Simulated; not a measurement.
## KCl under a change: biaxial strain −2.50 %, plane normal [111], relaxed out of plane

Take KCl in the rock salt structure (space group Fm-3m, No. 225; a = 6.381 Å) as the base. Axes: x, y, z lie along the cube axes.

The change: compressive biaxial strain of 2.50 % in the plane normal to [111], as in epitaxy on a mismatched substrate; the out-of-plane cell vector and the atoms relax.

Method: Kohn–Sham DFT with the PBE functional, run with PAW and 420 eV plane waves, without spin-orbit coupling. k-mesh 9×9×9 (Γ-centred); smearing 0.05 eV (Fermi–Dirac).

The volume per atom drops by 0.886 Å³, from 32.48 Å³ to 31.60 Å³ and the space group becomes R-3m (No. 166) (base: Fm-3m (No. 225)). The shortest interatomic distance falls by 0.028 Å, from 3.191 Å to 3.163 Å and the energy increases by 3.4 meV/atom. The pressure (mean of the normal stresses, compression positive) goes from zero to 0.46 GPa and the band gap grows by 0.048 eV, from 5.05 eV to 5.09 eV. The gap character remains direct at Γ and the electron mass stays 0.45 mₑ (at Γ). The valence-band top at Γ (three highest levels, from the VBM) becomes 0.00, 0.00, -0.10 eV (base: 0.00, 0.00, 0.00 eV) and the valley order (the lowest conduction-band minima on the path, energy above the VBM, named in the base's zone) becomes Γ 5.09 eV; X along [010] 6.50 eV (base: Γ 5.05 eV). The out-of-plane strain comes out as +2.33 % and the ratio −ε⊥/ε∥ comes out as 0.93. The mean in-plane stress (compression positive) amounts to +0.7 GPa.

Cost of the whole job for the changed cell (relaxation, final SCF and bands): about 10 core-seconds (a rough figure).

Masses are band curvatures over ±0.01 Å⁻¹ around the edge. Stability against distortions was not tested. Labels are those of the standard path for the cell's own space group.
